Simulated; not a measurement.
We consider wurtzite ZnTe (metastable phase), described by PBE (PAW).

Settings: plane-wave cutoff 520 eV, 12×12×6 k mesh (along the axes of the cell as run), Fermi–Dirac smearing 0.01 eV, scalar-relativistic PAW data made under PBE.

Shape and atoms are relaxed at each volume.

The direct gap at Γ against volume; x = 100 ln(V/29.523 Å³). One gap is withheld.

```csv
V (Å³/atom),x,gap (eV)
28.342,-4.08,?
28.933,-2.02,1.191
29.523,0.00,1.100
30.114,1.98,1.009
30.704,3.92,0.925
```

Q: Fit a straight line to the rows shown, give the volume deformation potential and predict the withheld gap.

A: Means of the 4 rows: x̄ = 0.970, ȳ = 1.0563 eV. Σ(x − x̄)(y − ȳ) = -0.8803 and Σ(x − x̄)² = 19.604, so the slope is -0.0449 eV per unit of x, and dE_g/d ln V = -4.5 eV. At x = -4.08: 1.0563 + (-0.0449) × (-4.08 − (0.970)) = 1.283 eV. The run gives 1.287 eV, 0.004 eV above the line.

Spin–orbit coupling is not included; with these elements it can move the gap by several tenths of an eV or more.
